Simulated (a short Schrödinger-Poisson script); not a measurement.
System: symmetric double-gate stack, ZrO2 on p-type Si(100), at 300 K.

| layer | material | thickness (nm) | Na (cm⁻³) |
|---|---|---|---|
| 1 | ZrO2 | 12.3 | - |
| 2 | Si | 10 | 6e16 |
| 3 | ZrO2 | 12.3 | - |

Constants are typed, rounded textbook-type inputs, not results; the design itself was drawn at random and stands for no fabricated device. ZrO2: permittivity 25, conduction-band edge (eV) 1.45, gap (eV) 5.7, electron mass (mₑ) 0.3. Si: permittivity 11.7, conduction-band edge (eV) 0, gap (eV) 1.124, Nv at 300 K (cm⁻³) 3.1e19.

Channel valleys (confinement mass, in-plane density-of-states mass, number): Δ2 0.916, 0.19, 2; Δ4 0.19, 0.417, 4. At the gates, both at one voltage, the conduction-band edge of layer 1 lies 1.94 eV − eVg above the Fermi level of the channel. Gaps are held at their typed values at every temperature. Mesh 0.03 nm at interfaces.

From a short Schrödinger-Poisson script (our own, NumPy): 1D Poisson equation in equilibrium, electrons quantum, Hartree (BenDaniel-Duke, 12 states a valley, the channel's in-plane mass for all, wave functions ending at the dielectric), parabolic valleys, classical holes, full ionisation, no traps, pinning or gate leakage.

The same stack at other levels of the model or other numerical settings:

```csv
run,sheet density of all electrons at Vg = 1.9 V (cm⁻²),sheet density of all electrons at Vg = 0.7 V (cm⁻²),capacitance of both gates at Vg = 1.9 V (μF/cm²),rough cost against the base
base,2.51e13,3.94e12,2.99,about 1
"electrons treated as classical, Boltzmann",2.97e13,4.83e12,3.46,0.05
"electrons treated as classical, Fermi-Dirac",2.85e13,4.77e12,3.27,0.2
mesh six times as coarse,2.51e13,3.95e12,2.99,0.3
```

The classical rows ignore confinement, and Boltzmann statistics overrate the density once the band edge passes the Fermi level.
